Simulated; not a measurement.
The (10-11) surface of hcp Hf in its 1x1 cell, outermost plane spacing 0.41 Å in the ideal cut

The numbers are results of PBE (plane waves to 420 eV, PAW), not measurements.

Slab: 10 atoms, 10.1 Å thick at the start (thin: gaps and levels are the slab's own); k 12x7x1, smearing 0.1 eV, dipole-corrected; all atoms relaxed; held to the part of the start's symmetry that mesh and held atoms allow; no spin, no spin-orbit, no U.

```json
{
 "surface energy (mean of both faces)": "1.77 J/m^2",
 "surface_energy_before_relaxation": "1.84 J/m²",
 "work_function_of_the_top_face": "3.98 eV",
 "energy_released_by_relaxation": "0.15 eV",
 "cost": "very roughly 11 core-minutes"
}
```
